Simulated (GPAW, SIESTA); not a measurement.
A SIESTA input for a self-consistent single point of AlB2 (P6/mmm, 3 atoms in the cell) (DFT, GGA PBE, numerical atomic orbitals DZP, PseudoDojo PBE standard norm-conserving potentials (rewritten from UPF to PSML)):

```
# files in the folder: Al.psml B.psml (PseudoDojo PBE standard)
SystemName  AlB2
SystemLabel AlB2

NumberOfAtoms                3
NumberOfSpecies              2
%block ChemicalSpeciesLabel
  1 13 Al
  2 5 B
%endblock ChemicalSpeciesLabel
LatticeConstant              2.929520 Ang
%block LatticeVectors
     1.000000000    0.000000000    0.000000000
    -0.500000000    0.866025492    0.000000000
     0.000000000    0.000000000    1.090639764
%endblock LatticeVectors
AtomicCoordinatesFormat      ScaledCartesian
%block AtomicCoordinatesAndAtomicSpecies
     0.000000000    0.000000000    0.000000000  1
     0.500000500    0.288674875    0.545319882  2
    -0.000000500    0.577350617    0.545319882  2
%endblock AtomicCoordinatesAndAtomicSpecies

XC.functional                GGA
XC.authors                   PBE
PAO.BasisSize                DZP
PAO.EnergyShift              0.01 Ry
MeshCutoff                   350 Ry
%block kgrid.MonkhorstPack
   17   0   0  0.0
    0  17   0  0.0
    0   0  13  0.0
%endblock kgrid.MonkhorstPack
OccupationFunction           FD
ElectronicTemperature        580.23 K

MaxSCFIterations             150
SCF.Mixer.Method             Pulay
SCF.Mixer.Weight             0.2
SCF.Mixer.History            6
SCF.DM.Tolerance             1.0E-04
Diag.ParallelOverK           true
WriteForces                  true
```

Give the GPAW input for the same structure, mesh, smearing and functional.

One input that does it (others would too):

```python
from ase import Atoms
from ase.units import GPa
from gpaw import GPAW, PW, FermiDirac

atoms = Atoms(['Al', 'B', 'B'],
              cell=[[2.929520, 0.000000, 0.000000],
                    [-1.464760, 2.537039, 0.000000],
                    [0.000000, 0.000000, 3.195051]],
              scaled_positions=[[0.000000, 0.000000, 0.000000],
                                [0.666667, 0.333333, 0.500000],
                                [0.333333, 0.666667, 0.500000]],
              pbc=True)

calc = GPAW(mode=PW(950),
            xc='PBE',
            kpts=(17, 17, 13),
            occupations=FermiDirac(0.05),
            nbands=-11,
            convergence={'forces': 0.001},
            symmetry={'symmorphic': False, 'tolerance': 0.0005},
            maxiter=150)

atoms.calc = calc

energy = atoms.get_potential_energy()
print('Energy (eV):', round(energy, 6))
forces = atoms.get_forces()
print('Forces (eV/Ang):')
print(forces.round(5))
stress = atoms.get_stress()
print('Stress (GPa, Voigt):', (stress / GPa).round(4))
```

Basis settings and potentials, where a program has them, do not carry over. This input uses DFT PBE, plane waves, GPAW PAW datasets PBE (gpaw-data 1.0.1).

The starting cell comes from a database of computed structures (which also holds hypothetical and non-ambient phases and stackings), without a prior relaxation at this level. Its lattice was rescaled by a random factor within 2.5 % of one. For this run, on top of that: lattice scaled by 0.98.
